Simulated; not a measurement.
## Response to strain and stress in BaH2

Start from BaH$_{2}$ (space group P-3m1, No. 164; a = 4.0888 Å, c = 3.5016 Å). Axes: x lies along a and z along c of the hexagonal cell.

Atoms relax in every strained cell; under biaxial strain the out-of-plane vector relaxes, under stress the whole cell.

Computed with r2SCAN+rVV10, no SOC.

Candidates:
(a) 5 GPa uniaxial compression along z
(b) biaxial strain −2.23 %, plane normal [001]
(c) biaxial strain +2.96 %, plane normal [001]

For the base:

The band gap is 1.15 eV.

Q: Order them by band gap, lowest first.

A: (a) 5 GPa uniaxial compression along z (0.85 eV), (b) biaxial strain −2.23 %, plane normal [001] (0.94 eV), (c) biaxial strain +2.96 %, plane normal [001] (1.39 eV)

Relaxations keep the symmetry that start and load share; stability was not tested. BaH2 in this structure type is a model phase that may not exist.
